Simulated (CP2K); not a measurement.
A user runs CP2K on NaCuO2 (C2/m, 4 atoms in the cell) and asks whether the run is sound. The aim is a self-consistent single point with DFT PBEsol, GPW, DZVP-MOLOPT-SR-GTH basis, GTH-PBE potentials (GTH_POTENTIALS).

Input:

```
&GLOBAL
  PROJECT calc
  RUN_TYPE ENERGY_FORCE
  PRINT_LEVEL LOW
&END GLOBAL
&FORCE_EVAL
  METHOD Quickstep
  STRESS_TENSOR ANALYTICAL
  &DFT
    BASIS_SET_FILE_NAME BASIS_MOLOPT
    POTENTIAL_FILE_NAME GTH_POTENTIALS
    &QS
      METHOD GPW
      EPS_DEFAULT 1E-10
    &END QS
    &MGRID
      CUTOFF 950
      REL_CUTOFF 50
      NGRIDS 5
    &END MGRID
    &SCF
      SCF_GUESS ATOMIC
      EPS_SCF 1E-6
      MAX_SCF 100
      ADDED_MOS 6
      &DIAGONALIZATION
        ALGORITHM STANDARD
      &END DIAGONALIZATION
      &MIXING
        METHOD BROYDEN_MIXING
        ALPHA 0.2
        NBUFFER 10
        BETA 1
      &END MIXING
      &SMEAR ON
        METHOD GAUSSIAN
        SIGMA [eV] 1
      &END SMEAR
    &END SCF
    &KPOINTS
      SCHEME MONKHORST-PACK 7 7 3
    &END KPOINTS
    &XC
      &XC_FUNCTIONAL
        &PBE
          PARAMETRIZATION PBESOL
        &END PBE
      &END XC_FUNCTIONAL
    &END XC
    &PRINT
      &MO
        EIGENVALUES T
        OCCUPATION_NUMBERS T
        NDIGITS 8
        FILENAME mo
        &EACH
          QS_SCF 0
        &END EACH
        ADD_LAST NUMERIC
      &END MO
      &MULLIKEN OFF
      &END MULLIKEN
    &END PRINT
  &END DFT
  &SUBSYS
    &CELL
      ABC 3.45998400 3.45998343 6.10269921
      ALPHA_BETA_GAMMA 118.00202313 118.00202316 46.78465640
      PERIODIC XYZ
    &END CELL
    &COORD
      SCALED
      Na       0.50000000     0.50000000     0.50000000
      O        0.33340000     0.33340000     0.77730000
      O        0.66660000     0.66660000     0.22270000
      Cu       0.00000000     0.00000000     0.00000000
    &END COORD
    &KIND Na
      BASIS_SET DZVP-MOLOPT-SR-GTH-q9
      POTENTIAL GTH-PBE-q9
    &END KIND
    &KIND O
      BASIS_SET DZVP-MOLOPT-SR-GTH-q6
      POTENTIAL GTH-PBE-q6
    &END KIND
    &KIND Cu
      BASIS_SET DZVP-MOLOPT-SR-GTH-q11
      POTENTIAL GTH-PBE-q11
    &END KIND
  &END SUBSYS
  &PRINT
    &FORCES ON
    &END FORCES
    &STRESS_TENSOR ON
    &END STRESS_TENSOR
  &END PRINT
&END FORCE_EVAL
```

Output, abridged:

```
 GLOBAL| Method name                                                        CP2K
 GLOBAL| Project name                                                       calc
 GLOBAL| Run type                                                   ENERGY_FORCE

 TOTAL NUMBERS AND MAXIMUM NUMBERS

   [... lines left out ...]
                        eps_eigval:                                     1.00E-05
                        level_shift [a.u.]:                             0.000000
                        added MOs                                         6    0
                        Mixing method:                            BROYDEN_MIXING
                                                charge density mixing in g-space
                        Smear method:                                   GAUSSIAN
                        Smearing width (sigma) [a.u.]:                  3.67E-02
                        Accuracy threshold:                             1.00E-10
                        No outer SCF

 Extrapolation method: initial_guess

 Number of electrons:                                                         32
 Number of occupied orbitals:                                                 16
 Number of molecular orbitals:                                                22

 Number of orbital functions:                                                 60
 Number of independent orbital functions:                                     60
 SCF WAVEFUNCTION OPTIMIZATION

  Step     Update method      Time    Convergence         Total energy    Change
     1 NoMix/Diag. 0.20E+00      -     1.07028598      -127.7351300006 -1.28E+02
     2 Broy./Diag. 0.20E+00      -     0.26489441      -126.4149621997  1.32E+00
     3 Broy./Diag. 0.20E+00      -     0.28403265      -127.1386578007 -7.24E-01
     4 Broy./Diag. 0.20E+00      -     0.09398189      -127.5232000811 -3.85E-01
     5 Broy./Diag. 0.20E+00      -     0.06938053      -127.6661241078 -1.43E-01
     6 Broy./Diag. 0.20E+00      -     0.00769085      -127.8235569736 -1.57E-01
   [... 6 lines left out ...]
    13 Broy./Diag. 0.20E+00      -     0.00006280      -127.6770980589  1.69E-04
    14 Broy./Diag. 0.20E+00      -     0.00001027      -127.6770334467  6.46E-05
    15 Broy./Diag. 0.20E+00      -     0.00001459      -127.6770293175  4.13E-06
    16 Broy./Diag. 0.20E+00      -     0.00000084      -127.6770226827  6.63E-06
  *** SCF run converged in    16 steps ***

  Overlap energy of the core charge distribution:               0.00000019859508
  Self energy of the core charge distribution:               -274.39784367254344
  Core Hamiltonian energy:                                     79.50559416419007
  Hartree energy:                                              88.81268546246538
  Exchange-correlation energy:                                -21.57458368946777
  Smearing free energy correction:                             -0.02287526860051
  Fermi energy:                                                 0.14566141300106

  Total energy:                                              -127.67702268268319
  Total energy (extrapolated to sigma->0):                   -127.66558504838294

   [... lines left out ...]
 STRESS|                        x                   y                   z
 STRESS|      x        1.53885645927E+04  -2.61016110910E+04   1.53642912016E+04
 STRESS|      y       -2.61016110910E+04   6.44372874504E+04   6.64631654374E+03
 STRESS|      z        1.53642912016E+04   6.64631654374E+03   4.22147663305E+04
 STRESS| 1/3 Trace                                             4.06802061245E+04
```

Task: Is this run sound? If not, what is wrong?

Result: The run is not sound. The fault is a smearing width that is far too large. A width of many tenths of an electronvolt moves electrons far across the Fermi level or the gap, and the free energy and its derivatives carry a large smearing term. To fix it, use a width small against the gap or band features. The run converged in 16 iterations without an error; against the sound input the free energy drops by 54.6 meV/atom, the pressure goes from 1.45 to 4.07 GPa, the largest force goes from 0.282 to 0.582 eV/Å and no clean gap remains on the mesh (levels overlap or are partly filled), against 0.55 eV before.

The sound input it was made from differs as follows (other fixes are possible):
```diff
-        SIGMA [eV] 1
+        SIGMA [eV] 0.05
```

With that input, the run converged in 17 iterations: free energy E − TS -3474.0504 eV; top of the valence band (on the code's own zero) 3.49 eV; gap on the k-point mesh 0.55 eV; pressure 1.45 GPa; largest force (vector length) 0.282 eV/Å (DFT PBEsol, GPW, DZVP-MOLOPT-SR-GTH basis, GTH-PBE potentials (GTH_POTENTIALS)).

On the sound input: the starting cell comes from a database of published, mostly measured structures (it also holds non-ambient and calculated ones), without a prior relaxation at this level. Values carry the incompleteness of an atom-centred basis. The potentials were made for another functional than the one used.
